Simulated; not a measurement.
The reference is KNbO3 (space group P4mm, No. 99).

```xyz
5
Lattice="3.9753 0.0000 0.0000 0.0000 3.9753 0.0000 0.0000 0.0000 4.1075" Properties=species:S:1:pos:R:3 pbc="T T T"
Nb     1.9877     1.9877     1.8581
K      0.0000     0.0000     3.8416
O      1.9877     1.9877     3.7033
O      1.9877     0.0000     1.6775
O      0.0000     1.9877     1.6775
```

Cartesian axes are those of the cell as printed.

Method: r2SCAN/PAW, no spin-orbit coupling.

Base values:

| Item | Value |
|---|---|
| Band gap | 2.00 eV |
| Gap character | indirect, A → Γ |
| Width of the top valence band | 1.43 eV |

Now apply this change: the cell is compressed by 4.47 % along z with no lateral relaxation, atoms relaxed at fixed cell.

Q: Estimate the effect on the stress, band gap, gap character and width of the top valence band.

A: The stress (xx, yy, zz, yz, xz, xy; compression positive) is (4.25, 4.25, 10.31, 0.00, 0.00, 0.00) GPa; the band gap remains 2.00 eV; the gap character is still indirect, A → Γ; the width of the top valence band drops by 0.265 eV, from 1.43 eV to 1.17 eV.

The cells carry an imposed strain or load. Stability against distortions was not tested. This is not the structure that KNbO3 has at room temperature and ambient pressure.
